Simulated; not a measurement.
A (111) superlattice of 4 double layers of MgS and 5 of MgSe (both in the zinc blende type), in-plane lattice that of MgS; the cell holds Mg9S4Se5 (MgS and MgSe held in this type, which need not be the stable form). The layers are 13.2 Å (MgS) and 18.0 Å (MgSe) thick, and the averaged potential energy of an electron has a slope of +2.5 MV/cm × e in MgS.

These are PBE (plane waves to 420 eV, PAW) values and carry that method's errors. Scalar-relativistic, without spin–orbit coupling. Its k-point mesh 9×9×1, Fermi–Dirac width 0.01 eV.

Question: What slope does periodicity ask of MgSe, and what drop builds up across MgS?

Answer: The potential must return over a period, so the slope in MgSe is −(+2.5) × 13.2 / 18.0 = -1.8 MV/cm × e if the steps at the two interfaces cancel; the supercell shows -1.8. The drop across MgS is 0.33 eV.
